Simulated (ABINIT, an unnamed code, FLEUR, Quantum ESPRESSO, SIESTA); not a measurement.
BaF2 (Fm-3m, 3 atoms in the cell) computed with different codes at matched settings

Self-consistent single point.

```yaml
crystal:
  lattice:
    - [0.00000, 3.10000, 3.10000]
    - [3.10000, 0.00000, 3.10000]
    - [3.10000, 3.10000, 0.00000]
  atoms:
    - { symbol: Ba, position: [0.00000, 0.00000, 0.00000] }
    - { symbol: F, position: [0.25000, 0.25000, 0.25000] }
    - { symbol: F, position: [0.75000, 0.75000, 0.75000] }
```

Shared settings, as the unnamed code writes them: kpoints.mp_grid.grid = 6 6 6; magnetization.spin_orbit = true; scf.occupations.method = fermi_dirac; scf.occupations.width = 0.01 eV. Potentials and cutoffs stand in the table.

```tsv
code	model	pressure (GPa)	gap on the mesh (eV)	cutoff
ABINIT	PBE, spin-orbit coupling, PAW (JTH v2.0 PBE PAW)	1.96	6.767	48 Ry
Quantum ESPRESSO	PBE, spin-orbit coupling, PseudoDojo fully relativistic norm-conserving (PBE) pseudopotentials	1.15	6.857	85 Ry
SIESTA	GGA PBE with spin-orbit coupling, numerical atomic orbitals TZP, PseudoDojo PBE fully relativistic norm-conserving potentials (rewritten from UPF to PSML)	–	6.223	grid 300 Ry
FLEUR	PBE, all-electron FLAPW (FLEUR), scalar-relativistic valence with spin-orbit coupling in second variation	–	6.995	Kmax 3.8 1/bohr
unnamed code	PBE with spin-orbit coupling, default PAW files	0.88	6.838	default
```

A dash marks a value that a program does not give, or that is left out as unsure.

Gaps are read on the mesh.

The spread over the programs that give each value: pressure within 1.08 GPa; gap on the mesh within 0.772 eV.

SIESTA uses small atom-centred bases, whose incompleteness enters pressures, forces and empty levels differently from a plane-wave cutoff. FLEUR treats all electrons, but the usual bases taken here (sphere radii, linearisation, local orbitals, empty states) were not tested for convergence, so the values are no reference for the others. The unnamed code's pressure is given at a fixed set of plane waves, as the other plane-wave codes print theirs; with its correction for the finite basis it is 1.27 GPa (the shift of 0.39 GPa shows how far the cutoff is from converged). In the gap, SIESTA (by 0.614) and FLEUR (by 0.157) lie more than 0.12 eV from the median of the plane-wave programs.

The starting cell has typed, rounded lattice constants, without a prior relaxation at this level.

Left out of this page: Elk (unsound by tests on forces, stress, charge or solver warnings).

Keys are those of the unnamed code.
